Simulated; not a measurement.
rock salt CaO, (001) cell, strained to YN (held in plane at the lattice of YN): strain +1.55 and +1.55 % in plane, -0.88 % along the normal after relaxing.

```
CELL_PARAMETERS angstrom
      3.46918     0.00000     0.00000
      0.00000     3.46918     0.00000
      0.00000     0.00000     4.78885
ATOMIC_POSITIONS crystal
  Ca 0.00000 0.00000 0.00000
  O  0.50000 0.50000 0.00000
  Ca 0.50000 0.50000 0.50000
  O  0.00000 0.00000 0.50000
```

Methods: PBE (plane waves to 420 eV, PAW); r2SCAN (plane waves to 500 eV, PAW); HSE06 (plane waves to 420 eV, PAW). Geometries and values that name no level are of the first. Scalar-relativistic, without spin–orbit coupling; PBE gaps are too small against experiment. Its k-point mesh 9×9×7, Fermi–Dirac width 0.01 eV. HSE06 ran on meshes of its own (6×6×4); its edges and gaps are taken over the mesh and over extra points off it, mostly where PBE has its edges.

All levels ran on one geometry.

| level | mesh | gap (eV) | valence edge over the mean potential (eV) | conduction edge (eV) |
|---|---|---|---|---|
| PBE | 9×9×7 | 3.58 | 3.65 | 7.23 |
| r2SCAN | 9×9×7 | 4.12 | 3.31 | 7.43 |
| HSE06 | 6×6×4 | ___ | ___ | ___ |

### Question
Some entries are withheld; supply them.

### Answer

- HSE06, gap (eV): 5.23
- HSE06, valence edge over the mean potential (eV): 2.58
- HSE06, conduction edge (eV): 7.82
